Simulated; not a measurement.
```
ZnS
1.0
   -0.05590     2.63933     2.63933
    2.63933    -0.05590     2.63933
    2.63933     2.63933    -0.05590
Zn S
1 1
Direct
  0.99791   0.99791   0.99791
  0.25209   0.25209   0.25209
```

Calculation: PBE with spin-orbit coupling, rigid bands (plane waves, PAW). Condition of this run: uniaxial stress along [111] of 3 GPa (compression positive) (the target of the relaxation). How the cell was made: cell and atoms relaxed with PBEsol, then loaded as said.

Question: What conductivity effective mass do dilute electrons have at 300 K, with σ averaged over directions?

Answer: 0.191 mₑ.

Question: Predict the conductivity mass (n e² τ/σ) of dilute holes at 300 K, with σ averaged over directions.

Answer: 0.58 mₑ. This average hides a strong anisotropy: under this stress holes are much lighter along [111] than across it.

Question: And the band gap?

Answer: 2.15 eV at this level; semilocal functionals usually fall short of the measured gap.

Rigid bands, one relaxation time for all states, no polarons. Geometry: cell and atoms relaxed with PBEsol.
